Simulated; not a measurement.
```yaml
crystal:
  lattice:
    - [21.50000, 0.00000, 0.00000]
    - [0.00000, 18.50000, 0.00000]
    - [0.00000, 0.00000, 2.51506]
  atoms:
    - { symbol: Cu, position: [0.26915, 0.50000, 0.00000] }
    - { symbol: Cu, position: [0.32230, 0.40028, 0.50000] }
    - { symbol: Cu, position: [0.32230, 0.59972, 0.50000] }
    - { symbol: Cu, position: [0.38269, 0.30656, 0.00000] }
    - { symbol: Cu, position: [0.38315, 0.50000, 0.00000] }
    - { symbol: Cu, position: [0.38269, 0.69344, 0.00000] }
    - { symbol: Cu, position: [0.44140, 0.40030, 0.50000] }
    - { symbol: Cu, position: [0.44140, 0.59970, 0.50000] }
    - { symbol: Cu, position: [0.50000, 0.30250, 0.00000] }
    - { symbol: Cu, position: [0.50000, 0.50000, 0.00000] }
    - { symbol: Cu, position: [0.50000, 0.69750, 0.00000] }
    - { symbol: Cu, position: [0.55860, 0.40030, 0.50000] }
    - { symbol: Cu, position: [0.55860, 0.59970, 0.50000] }
    - { symbol: Cu, position: [0.61731, 0.30656, 0.00000] }
    - { symbol: Cu, position: [0.61685, 0.50000, 0.00000] }
    - { symbol: Cu, position: [0.61731, 0.69344, 0.00000] }
    - { symbol: Cu, position: [0.67770, 0.40028, 0.50000] }
    - { symbol: Cu, position: [0.67770, 0.59972, 0.50000] }
    - { symbol: Cu, position: [0.73085, 0.50000, 0.00000] }
```

Computed with PBE (plane waves to 420 eV, PAW). Mesh 1×1×24. No spin polarisation. One-dimensional cell, images about 11 Å apart. A model structure. Only distortions within the start's symmetry and period were free. Buckling under compression is shut out by symmetry and the short period.

### Question
Say what this body is, and give its properties.

### Answer
Bare Cu wire along [110], 19 atoms a period. An idealised model, cut from the bulk lattice.
| Quantity | Result |
|---|---|
| largest distance between nuclei across the axis | 9.93 Å |
| energy over the bulk Cu | +431 meV/atom |
| PBE gap | none (under 0.01 eV) |
| axial stiffness dF/dε | 170 nN |
